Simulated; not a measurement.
## The (0001) surface of hexagonal La2O3 in its 1x1 cell (cut with top plane O, bottom plane O), relaxed from an ideal cut (the real face may reconstruct), outermost plane spacing 1.53 Å in the ideal cut (one of several cuts of this face), with 1 O a cell over the bulk's ratio, from a spin-polarised start

Level of theory: PBE (plane waves to 420 eV, PAW).

Set-up: 11 atoms, La4O7, 12.4 Å thick at the start; mesh 8x8x1; 0.025 eV smearing; dipole correction on; all atoms relaxed; symmetry of the start imposed; spin-polarised from one start with parallel moments (other orders not tried), ending with about 2.0 μB a cell; orders that need a larger cell were not tried, no spin-orbit, no U. The slab shows no gap over 0.04 eV on its mesh.

The work function of the top face is 6.10 eV and the energy released by relaxation is 1.03 eV. The cost is around 4 core-minutes (rough).
